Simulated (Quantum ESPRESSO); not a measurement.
Output of a Quantum ESPRESSO run (abridged):

```
     file Ni.pbe-n-rrkjus_psl.1.0.0.UPF: wavefunction(s)  3D renormalized
     G-vector sticks info
     --------------------
     sticks:   dense  smooth     PW     G-vecs:    dense   smooth      PW
     Sum         451     301    109                 6375     3479     725

     bravais-lattice index     =            2
     lattice parameter (alat)  =       6.6319  a.u.
     unit-cell volume          =      72.9206 (a.u.)^3
     number of atoms/cell      =            1
     number of atomic types    =            1
     number of electrons       =        10.00
     number of Kohn-Sham states=            9
     kinetic-energy cutoff     =      50.0000  Ry
     charge density cutoff     =     300.0000  Ry
     scf convergence threshold =      1.0E-10
     mixing beta               =       0.4000
     number of iterations used =            8  plain     mixing
     Exchange-correlation= PBE
                           (   1   4   3   4   0   0   0)

     crystal axes: (cart. coord. in units of alat)
               a(1) = (  -0.500000   0.000000   0.500000 )
               a(2) = (   0.000000   0.500000   0.500000 )
               a(3) = (  -0.500000   0.500000   0.000000 )

     reciprocal axes: (cart. coord. in units 2 pi/alat)
               b(1) = ( -1.000000 -1.000000  1.000000 )
               b(2) = (  1.000000  1.000000  1.000000 )
               b(3) = ( -1.000000  1.000000 -1.000000 )

     ./Ni.pbe-n-rrkjus_psl.1.0.0.UPF
     Pseudo is Ultrasoft + core correction, Zval = 10.0
     Using radial grid of 1195 points,  6 beta functions with:
     Q(r) pseudized with 0 coefficients

     atomic species   valence    mass     pseudopotential
     Ni               10.00    58.69340     Ni( 1.00)

     Starting magnetic structure
     atomic species   magnetization
     Ni              0.100

     48 Sym. Ops., with inversion, found

   Cartesian axes

     site n.     atom                  positions (alat units)
         1        Ni     tau(   1) = (   0.0000000   0.0000000   0.0000000  )

     number of k points=   145  Gaussian smearing, width (Ry)=  0.0073

     Number of k-points >= 100: set verbosity='high' to print them.

     Dense  grid:     6375 G-vectors     FFT dimensions: (  25,  25,  25)

     Smooth grid:     3479 G-vectors     FFT dimensions: (  24,  24,  24)

     Initial potential from superposition of free atoms

     starting charge       9.9998, renormalised to      10.0000

     Self-consistent Calculation

     iteration #  1     ecut=    50.00 Ry     beta= 0.40
     Davidson diagonalization with overlap
     ethr =  1.00E-02,  avg # of iterations =  4.8

     Threshold (ethr) on eigenvalues was too large:
     Diagonalizing with lowered threshold

     Davidson diagonalization with overlap
     ethr =  4.80E-05,  avg # of iterations =  5.5

     total energy              =    -100.57495381 Ry
     estimated scf accuracy    <       0.00413675 Ry

     total magnetization       =     0.64 Bohr mag/cell
     absolute magnetization    =     0.64 Bohr mag/cell

     iteration #  2     ecut=    50.00 Ry     beta= 0.40
     Davidson diagonalization with overlap
     ethr =  4.14E-05,  avg # of iterations =  1.7

     total energy              =    -100.57614117 Ry
     estimated scf accuracy    <       0.00194689 Ry

     total magnetization       =     0.63 Bohr mag/cell
     absolute magnetization    =     0.65 Bohr mag/cell

     iteration #  3     ecut=    50.00 Ry     beta= 0.40
     Davidson diagonalization with overlap
     ethr =  1.95E-05,  avg # of iterations =  1.2

     total energy              =    -100.57713638 Ry
     estimated scf accuracy    <       0.00041028 Ry

     total magnetization       =     0.61 Bohr mag/cell
     absolute magnetization    =     0.64 Bohr mag/cell

   [... 7 blocks of this kind left out ...]

     iteration # 11     ecut=    50.00 Ry     beta= 0.40
     Davidson diagonalization with overlap
     ethr =  5.85E-12,  avg # of iterations =  1.2

     total energy              =    -100.57731970 Ry
     estimated scf accuracy    <          1.8E-10 Ry

     total magnetization       =     0.59 Bohr mag/cell
     absolute magnetization    =     0.68 Bohr mag/cell

     iteration # 12     ecut=    50.00 Ry     beta= 0.40
     Davidson diagonalization with overlap
     ethr =  1.84E-12,  avg # of iterations =  2.1

     Magnetic moment per site  (integrated on atomic sphere of radius R)
     atom   1 (R=0.292)  charge=  8.7039  magn=  0.6299

     End of self-consistent calculation

     Number of k-points >= 100: set verbosity='high' to print the bands.

     the Fermi energy is    13.7912 ev

!    total energy              =    -100.57731970 Ry
     estimated scf accuracy    <          1.4E-11 Ry
     smearing contrib. (-TS)   =      -0.00062218 Ry
     internal energy E=F+TS    =    -100.57669753 Ry

     The total energy is F=E-TS. E is the sum of the following terms:
     one-electron contribution =      -9.91451453 Ry
     hartree contribution      =      20.23389520 Ry
     xc contribution           =     -41.76241229 Ry
     ewald contribution        =     -69.13366591 Ry

     total magnetization       =     0.59 Bohr mag/cell
     absolute magnetization    =     0.68 Bohr mag/cell

     convergence has been achieved in  12 iterations

     Forces acting on atoms (cartesian axes, Ry/au):

     atom    1 type  1   force =     0.00000000    0.00000000    0.00000000

     Total force =     0.000000     Total SCF correction =     0.000000

          total   stress  (Ry/bohr**3)                   (kbar)     P=        8.51
   0.00005787   0.00000000  -0.00000000            8.51        0.00       -0.00
   0.00000000   0.00005787  -0.00000000            0.00        8.51       -0.00
  -0.00000000   0.00000000   0.00005787           -0.00        0.00        8.51

   JOB DONE.
```

Task: Reconstruct the input of this run.

Result: Other spellings and defaults could give the same log, and not every line can be read from it. The input that was run (DFT, PBE, plane waves, PSlibrary ultrasoft (PBE) pseudopotentials):

```fortran
&control
   calculation = 'scf'
   prefix = 'ni'
   outdir = './out'
   pseudo_dir = './'
   tprnfor = .true.
   tstress = .true.
/
&system
   ibrav = 2
   celldm(1) = 6.6318804508
   nat = 1
   ntyp = 1
   ecutwfc = 50
   ecutrho = 300
   occupations = 'smearing'
   smearing = 'gauss'
   degauss = 0.0073499
   nspin = 2
   starting_magnetization(1) = 0.100
/
&electrons
   conv_thr = 1e-10
   mixing_beta = 0.4
/
ATOMIC_SPECIES
Ni    58.6934  Ni.pbe-n-rrkjus_psl.1.0.0.UPF
ATOMIC_POSITIONS crystal
Ni    0.0000000000    0.0000000000    0.0000000000
K_POINTS automatic
16 16 16  0 0 0
```

The starting cell has typed, rounded lattice constants, without a prior relaxation at this level. Its lattice was rescaled by up to half a per cent. With one magnetic atom in the cell only a parallel order is possible.
